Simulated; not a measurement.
A computed series for Zr: response to strain

Base system: Zr in the hcp (Mg type) structure (space group P6_3/mmc, No. 194; a = 3.182 Å, c = 5.124 Å; relaxed with 0.1 eV smearing). Axes: x lies along a and z along c of the hexagonal cell.

Strains are applied to the cell and any free atomic positions relax.

Calculations: PBEsol, no SOC.

Candidates:
(a) uniaxial strain ε_xx = −3.00 %
(b) uniaxial strain ε_xx = −2.50 %
(c) uniaxial strain ε_xx = +1.00 %
(d) uniaxial strain ε_xx = −2.00 %

Notes on the quantities. energy relative to the base: free energy F.

Question: Order them by energy relative to the base, highest first.

Answer: (a) uniaxial strain ε_xx = −3.00 % (+8.6 meV/atom), (b) uniaxial strain ε_xx = −2.50 % (+6.0 meV/atom), (d) uniaxial strain ε_xx = −2.00 % (+3.8 meV/atom), (c) uniaxial strain ε_xx = +1.00 % (+0.9 meV/atom)

No phonon test of stability was made. The final runs are not spin-polarised.
